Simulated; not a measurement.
The reference is MoS2 in the 2H-MoS2 type structure (space group P6_3/mmc, No. 194; a = 3.173 Å, c = 12.437 Å; layered, stacked along the Cartesian z axis).

Level of theory: r2SCAN+rVV10 (PAW; 500 eV plane waves; no spin-orbit coupling).

One change was made to it. Results:

The band gap changes from 1.01 eV to zero; the c/a ratio drops by 0.228 to 3.692; the lattice parameter a grows by 0.069 Å to 3.242 Å.

### Question
What was done to the base?
A) Mo → Re
B) S → Pd
C) Mo → Pb

### Answer
A, Mo → Re. For comparison, the lattice parameter a in the other runs: Mo → Pb gives 3.824 Å; S → Pd gives 2.780 Å.

The zero gap belongs to ferromagnetic ReS2 (about 0.57 μB on each Re) held in the undistorted 2H structure; other magnetic orders were not ruled out. Real ReS2 has a distorted layer structure and is a non-magnetic semiconductor. No phonon test of stability was made. As relaxed here, ReS2, PbS2 and MoPd2 are hypothetical phases, not in the database extracts checked. Spin-polarised in the final run: ReS2; the other runs are not. PbS2 and MoPd2 changed shape or symmetry markedly on relaxing and may have left the parent's structure type.
